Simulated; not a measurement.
Start from KCl in the rock salt structure (space group Fm-3m, No. 225; a = 6.3814 Å). Axes: x, y, z lie along the cube axes.

Method: PBE, PAW, cutoff 420 eV, scalar-relativistic without spin-orbit coupling.

Before the change:

| Property | Value |
|---|---|
| Volume per atom | 32.48 Å³ |
| Pressure | 0.00 GPa |

Modification: biaxial strain +0.83 %, plane normal [111], relaxed out of plane (Cartesian); in-plane vectors clamped, the third vector and the atoms free.

Q: What does the calculation give for the volume per atom after the change?

A: The volume per atom rises by 0.283 Å³ (32.48 Å³ → 32.77 Å³).

Q: What does the calculation give for the pressure after the change?

A: The pressure (mean of the normal stresses, compression positive) goes from zero to -0.14 GPa.

Whether these cells are dynamically stable was not tested.
